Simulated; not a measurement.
Base system: VN in the rock salt structure (space group Fm-3m, No. 225; a = 4.1163 Å; ferromagnetic; relaxed with 0.1 eV smearing). Axes: x, y, z lie along the cube axes.

All numbers come from Kohn–Sham DFT with the r2SCAN functional, run with PAW and 500 eV plane waves, no spin-orbit coupling.

Strains are applied to the cell and any free atomic positions relax; under biaxial strain the out-of-plane vector relaxes too; under stress the whole cell relaxes.

One change was made to it. Results:

```csv
quantity,base,after
energy relative to the base (free energy F),0 meV/atom,+97 meV/atom
volume per atom,8.72 Å³,8.08 Å³
magnetic state,ferromagnetic,non-magnetic
```

Question: Name the change that was made.
A. tensor shear ε_xy = +0.93 %
B. uniaxial strain ε_yy = −0.85 %
C. uniaxial stress, 1 GPa compression along x
D. uniaxial strain ε_xx = +1.66 %
E. biaxial strain −4.84 %, plane normal [001], relaxed out of plane

Answer: E, biaxial strain −4.84 %, plane normal [001], relaxed out of plane. For comparison, the energy relative to the base in the other runs: uniaxial stress, 1 GPa compression along x gives +0.1 meV/atom; uniaxial strain ε_xx = +1.66 % gives +2.9 meV/atom; tensor shear ε_xy = +0.93 % gives +0.9 meV/atom; uniaxial strain ε_yy = −0.85 % gives +0.9 meV/atom.

Other magnetic orders, which the real material may have, were not ruled out. Beyond what the load breaks, stability against distortions was not tested. Starting moments died away, wholly or in part, for biaxial strain −4.84 %, plane normal [001], relaxed out of plane and the base; another magnetic solution may exist.
